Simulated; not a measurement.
**MoTe2: response to strain**

Consider MoTe2 in the 2H-MoS2 type structure (space group P6_3/mmc, No. 194; layered, stacked along the Cartesian z axis).

```
MoTe2
1.0
    3.54214     0.00000     0.00000
   -1.77107     3.06758     0.00000
    0.00000     0.00000    14.18192
Mo Te
2 4
Direct
  0.33333   0.66667   0.75000
  0.66667   0.33333   0.25000
  0.33333   0.66667   0.12347
  0.66667   0.33333   0.62347
  0.66667   0.33333   0.87653
  0.33333   0.66667   0.37653
```

Cartesian axes are those of the cell as printed.

Strains are applied to the cell and any free atomic positions relax.

Method: r2SCAN+rVV10, PAW, 500 eV (spin-orbit coupling left out).

Notes on the quantities. pressure: mean of the normal stresses, compression positive.

```
case                         pressure  smallest direct gap         space group  volume per atom
---------------------------  --------  -------------------  ------------------  ---------------
base                         0.00 GPa              1.08 eV  P6_3/mmc (No. 194)         25.68 Å³
isotropic strain −2.54 %     4.24 GPa              1.13 eV  P6_3/mmc (No. 194)         23.78 Å³
isotropic strain −1.26 %            …                    …  P6_3/mmc (No. 194)         24.72 Å³
isotropic strain −0.62 %     0.88 GPa              1.13 eV  P6_3/mmc (No. 194)         25.21 Å³
tensor shear ε_yz = −0.45 %  0.00 GPa              1.08 eV       C2/m (No. 12)         25.68 Å³
```

**Question.** What belongs in the blanks?

**Answer.** 
- isotropic strain −1.26 %, pressure: 1.88 GPa
- isotropic strain −1.26 %, smallest direct gap: 1.17 eV

Spin-orbit coupling, missing from the scalar runs, can matter with Te. Whether these cells are dynamically stable was not tested.
